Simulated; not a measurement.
Starting geometry of a relaxation of a model of amorphous Si34O68 on monolayer 1H MoS2 (0001), as an ab initio quench left it, the film's thermal displacements included, with the MoS2 held at its ideal sites (the thermostat lags, so the frame can be far hotter than the set 300 K). It is a model cell: composition and starting density were chosen by hand.

```
CELL_PARAMETERS angstrom
     12.73860     0.00000     0.00000
      0.00000    11.03200     0.00000
      0.00000     0.00000    19.33692
ATOMIC_POSITIONS crystal
  Mo 0.00000 0.16670 0.09634
  Mo 0.12497 0.41670 0.09634
  Mo 0.00000 0.66670 0.09634
  Mo 0.12497 0.91670 0.09634
  Mo 0.25003 0.16670 0.09634
  Mo 0.37500 0.41670 0.09634
  Mo 0.25003 0.66670 0.09634
  Mo 0.37500 0.91670 0.09634
  Mo 0.49998 0.16670 0.09634
  Mo 0.62503 0.41670 0.09634
  Mo 0.49998 0.66670 0.09634
  Mo 0.62503 0.91670 0.09634
  Mo 0.75000 0.16670 0.09634
  Mo 0.87498 0.41670 0.09634
  Mo 0.75000 0.66670 0.09634
  Mo 0.87498 0.91670 0.09634
  S  0.12497 0.08330 0.01551
  S  0.00000 0.33330 0.01551
  S  0.12497 0.58330 0.01551
  S  0.00000 0.83330 0.01551
  S  0.37500 0.08330 0.01551
  S  0.25003 0.33330 0.01551
  S  0.37500 0.58330 0.01551
  S  0.25003 0.83330 0.01551
  S  0.62503 0.08330 0.01551
  S  0.49998 0.33330 0.01551
  S  0.62503 0.58330 0.01551
  S  0.49998 0.83330 0.01551
  S  0.87498 0.08330 0.01551
  S  0.75000 0.33330 0.01551
  S  0.87498 0.58330 0.01551
  S  0.75000 0.83330 0.01551
  S  0.12497 0.08330 0.17712
  S  0.00000 0.33330 0.17712
  S  0.12497 0.58330 0.17712
  S  0.00000 0.83330 0.17712
  S  0.37500 0.08330 0.17712
  S  0.25003 0.33330 0.17712
  S  0.37500 0.58330 0.17712
  S  0.25003 0.83330 0.17712
  S  0.62503 0.08330 0.17712
  S  0.49998 0.33330 0.17712
  S  0.62503 0.58330 0.17712
  S  0.49998 0.83330 0.17712
  S  0.87498 0.08330 0.17712
  S  0.75000 0.33330 0.17712
  S  0.87498 0.58330 0.17712
  S  0.75000 0.83330 0.17712
  Si 0.65147 0.55774 0.38645
  Si 0.89219 0.25104 0.63562
  Si 0.36372 0.82622 0.41678
  Si 0.15922 0.98493 0.46275
  Si 0.46106 0.10324 0.61817
  Si 0.82538 0.36606 0.37329
  Si 0.74250 0.77378 0.44630
  Si 0.35116 0.62133 0.53439
  Si 0.83560 0.36015 0.78860
  Si 0.50164 0.62574 0.65713
  Si 0.61446 0.30050 0.80184
  Si 0.96272 0.30350 0.29737
  Si 0.55813 0.48349 0.75022
  Si 0.07421 0.37756 0.78136
  Si 0.17110 0.37974 0.49334
  Si 0.74637 0.32146 0.51595
  Si 0.21495 0.13519 0.76344
  Si 0.14950 0.21758 0.37237
  Si 0.53868 0.90073 0.69175
  Si 0.84867 0.63962 0.75645
  Si 0.66915 0.57744 0.53766
  Si 0.14026 0.87847 0.72978
  Si 0.53265 0.19768 0.47591
  Si 0.76558 0.81839 0.72539
  Si 0.23175 0.02898 0.61712
  Si 0.06916 0.65320 0.80647
  Si 0.34438 0.32738 0.40207
  Si 0.41514 0.58445 0.38437
  Si 0.06711 0.42045 0.62041
  Si 0.93276 0.96834 0.65726
  Si 0.10438 0.63008 0.53006
  Si 0.44860 0.10895 0.76586
  Si 0.52821 0.92162 0.43993
  Si 0.95527 0.84989 0.50627
  O  0.02584 0.90061 0.69296
  O  0.34380 0.70661 0.36872
  O  0.62430 0.36112 0.72370
  O  0.53716 0.58958 0.34990
  O  0.11286 0.50663 0.48156
  O  0.48545 0.77779 0.66847
  O  0.46401 0.27322 0.41409
  O  0.15464 0.08838 0.40594
  O  0.44298 0.18196 0.68942
  O  0.20503 0.13973 0.67532
  O  0.30068 0.36275 0.47809
  O  0.07352 0.36447 0.69757
  O  0.08596 0.56621 0.60408
  O  0.01475 0.71855 0.50848
  O  0.17163 0.99803 0.77822
  O  0.73269 0.45779 0.55631
  O  0.65020 0.87469 0.72287
  O  0.97461 0.64498 0.75134
  O  0.94139 0.12247 0.64476
  O  0.95301 0.36770 0.59812
  O  0.15711 0.34376 0.57441
  O  0.14906 0.74478 0.75871
  O  0.60169 0.61245 0.72555
  O  0.56232 0.42869 0.83303
  O  0.85294 0.85372 0.44965
  O  0.36505 0.45507 0.35265
  O  0.84514 0.25406 0.31739
  O  0.80067 0.74776 0.80323
  O  0.80751 0.50728 0.78044
  O  0.21646 0.90355 0.66088
  O  0.73892 0.29077 0.82786
  O  0.73591 0.70270 0.52033
  O  0.54218 0.17596 0.80913
  O  0.49364 0.20999 0.55628
  O  0.55989 0.04880 0.46730
  O  0.54761 0.99278 0.62454
  O  0.64462 0.86494 0.42279
  O  0.44872 0.49544 0.70814
  O  0.71544 0.43770 0.35277
  O  0.23667 0.67636 0.52036
  O  0.94575 0.42776 0.33952
  O  0.38492 0.61918 0.61009
  O  0.61756 0.53897 0.46534
  O  0.92855 0.91143 0.57868
  O  0.44946 0.80874 0.48046
  O  0.46995 0.96262 0.75637
  O  0.27055 0.25865 0.35044
  O  0.15713 0.25462 0.79272
  O  0.63865 0.28273 0.47562
  O  0.12685 0.51749 0.79747
  O  0.95657 0.35733 0.81607
  O  0.82901 0.94767 0.70260
  O  0.83966 0.30530 0.70783
  O  0.04008 0.69850 0.87630
  O  0.33394 0.13744 0.79262
  O  0.81106 0.70057 0.68454
  O  0.73959 0.66576 0.38602
  O  0.35142 0.03668 0.59048
  O  0.24751 0.88794 0.43906
  O  0.44299 0.93202 0.37620
  O  0.41001 0.57295 0.47089
  O  0.83851 0.34575 0.45534
  O  0.17327 0.03391 0.54269
  O  0.05505 0.21168 0.31506
  O  0.04689 0.92009 0.46072
  O  0.10768 0.29785 0.43812
  O  0.79256 0.22714 0.57476
  O  0.57433 0.60426 0.58512
```

All values below come from PBE, scalar-relativistic without spin-orbit coupling (plane waves to 420 eV, PAW). Sampling: the zone centre alone; Fermi-Dirac width 0.05 eV; no spin polarisation. The cell is held.

Bonds are counted up to Mo-Mo 3.04 Å, Mo-S 2.67 Å, Mo-Si 2.74 Å, Mo-O 2.42 Å, S-S 2.46 Å, S-Si 2.53 Å, S-O 2.05 Å, Si-Si 2.60 Å, Si-O 2.00 Å, O-O 1.58 Å. Two atoms other than O that share two O atoms don't count as bonded, nor two that share one unless they lie closer than Mo-Mo 2.95 Å, Mo-S 2.60 Å, Mo-Si 2.66 Å, S-S 2.25 Å, S-Si 2.31 Å, Si-Si 2.38 Å.

Task: What does the relaxation do?

Result: The energy falls by 50 meV/atom in 17 steps, and the largest force component goes from 4.00 to 0.029 eV/Å. The calculation finished and met its thresholds. Stress components of up to 0.5 GPa stay. Mean coordination at one set of cut-offs (crystal and film together; Mo, which binds six S in the crystal, is left out): S 3.03 to 3.03, Si 4.00 to 4.03, O 1.99 to 2.00. A later run seeded with moments lost them.

Task: Which 6 atoms move most, and how (Å, apart from the cell's own change and a common shift)?

Result: 
```
atom     dx     dy     dz
----  -----  -----  -----
O119   0.02  -0.21   0.83
Si56   0.29   0.78   0.01
O136   0.60   0.02   0.29
O87    0.52   0.36  -0.14
S46   -0.53  -0.30  -0.10
S45   -0.50  -0.33  -0.09
```
The two S atoms move with the whole MoS2 sheet, which slides sideways by nearly as much.
